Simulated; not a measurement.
```xyz
12
Lattice="2.7120 0.0000 0.0000 -1.3560 2.3486 0.0000 0.0000 0.0000 26.0366" Properties=species:S:1:pos:R:3 pbc="T T T"
Ru     0.0000     0.0000    -0.0250
Ru     0.0000     3.1315     2.1366
Ru     0.0000     1.5658     4.3725
Ru     0.0000     0.0000     6.5342
Ru     0.0000     1.5658     8.6538
Ru     0.0000     0.0000    10.8155
Ru     0.0000     3.1315    13.0514
Ru     0.0000     1.5658    15.2130
Ru     0.0000     3.1315    17.3327
Ru     0.0000     1.5658    19.4943
Ru     0.0000     0.0000    21.7302
Ru     0.0000     3.1315    23.8919
```

Level of theory: PBE (plane waves to 420 eV, PAW). No spin–orbit coupling; the runs are not spin-polarised. Its k-point mesh 27×27×4, Fermi–Dirac width 0.1 eV.

Which polytype is this, and how does it compare with the cubic form?

Ru 12R (hcch), stacking ACBABACBCBAC, hexagonality 50 %, space group R-3m (a stacking that need not occur in nature); -57 meV/atom against 3C, layer spacing over a = 0.8000 (ideal 0.8165).
